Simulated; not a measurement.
Start of a relaxation of Be 3C with extrinsic stacking, 10 layers (in a parent form that need not be the stable one):

```
CELL_PARAMETERS angstrom
      2.23241     0.00000     0.00000
     -1.11620     1.93332     0.00000
      0.00000     0.00000    18.22752
ATOMIC_POSITIONS crystal
  Be 0.00000 0.00000 0.00000
  Be 0.33333 0.66667 0.10000
  Be 0.66667 0.33333 0.20000
  Be 0.00000 0.00000 0.30000
  Be 0.33333 0.66667 0.40000
  Be 0.66667 0.33333 0.50000
  Be 0.00000 0.00000 0.60000
  Be 0.33333 0.66667 0.70000
  Be 0.66667 0.33333 0.80000
  Be 0.33333 0.66667 0.90000
```

The numbers are results of PBE (plane waves to 420 eV, PAW), not measurements. Scalar-relativistic, without spin–orbit coupling. Its k-point mesh 21×21×2, Fermi–Dirac width 0.05 eV.

Held fixed: cell quantities a, b, gamma; free forces relaxed under 0.01 eV/Å.

Q: What does it relax into, and how much energy is released?

A: The energy falls by 0.011 eV, and the end has space group P-3m1, which the start had and the run cannot lower.

```
CELL_PARAMETERS angstrom
      2.23241     0.00000     0.00000
     -1.11620     1.93332     0.00000
      0.00000     0.00000    18.09167
ATOMIC_POSITIONS crystal
  Be 0.00000 0.00000 0.99896
  Be 0.33333 0.66667 0.09787
  Be 0.66667 0.33333 0.19860
  Be 0.00000 0.00000 0.29933
  Be 0.33333 0.66667 0.40000
  Be 0.66667 0.33333 0.50067
  Be 0.00000 0.00000 0.60140
  Be 0.33333 0.66667 0.70213
  Be 0.66667 0.33333 0.80104
  Be 0.33333 0.66667 0.90000
```
